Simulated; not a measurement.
**CdSe under a change: Si on a Cd site**

Take an 8-atom supercell of CdSe in the wurtzite structure (space group P6_3mc, No. 186; a = 4.3829 Å, c = 7.1547 Å) at its relaxed geometry as the base.

Modification: one Cd atom is replaced by Si, atoms relaxed at fixed cell, starting from a slightly rattled geometry.

Method: DFT with PBE, PAW potentials and a 420 eV plane-wave cutoff, no SOC, earlier PAW set. k-mesh 3×6×4 (Γ-centred); smearing 0.01 eV (Fermi–Dirac).

Pressure: 0.1 GPa (base 0.0 GPa)
Largest displacement of a host atom from its site in the perfect cell: 0.07 Å
Distances from Si to its four nearest Se atoms: 2.62, 2.64, 2.68 and 2.69 Å (Cd–Se in the base: three of 2.68 Å and one of 2.69 Å)

Cost of the whole job for the changed cell (relaxation, final SCF and bands): roughly 13 core-minutes.

Other magnetic orders, which the real material may have, were not ruled out. In so small a cell the defect repeats every few ångströms: this is an ordered compound, not a dilute defect. A case with no gap was solved on a k-mesh chosen for an insulator, which is coarse for it. Starting moments died away, wholly or in part, for Si on a Cd site; another magnetic solution may exist. The defect cell is spin-polarised and ends with 0.0 μB.
